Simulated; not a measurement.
Data:

```
CELL_PARAMETERS angstrom
     -1.62753     1.61446     3.93486
      1.62753    -1.61446     3.93486
      1.62753     1.61446    -3.93486
ATOMIC_POSITIONS crystal
  W  0.00000 0.00000 0.00000
  Si 0.33463 0.33463 0.00000
  Si 0.66537 0.66537 0.00000
```

No spin polarisation.

Calculations: PBE, no spin-orbit coupling. Settings: 25×25×25 k-points, 0.1 eV Fermi–Dirac smearing.

Q: Predict the band gap, pressure and space group.

A: 
* **Band gap**: zero
* **Pressure (mean of the normal stresses, compression positive)**: -1.7 GPa
* **Space group**: Immm (No. 71)

The cells carry an imposed strain or load. No phonon test of stability was made. The final runs are not spin-polarised. The cell was made from WSi$_{2}$ (space group I4/mmm, No. 139) by this change: uniaxial strain ε_xx = +0.81 %.
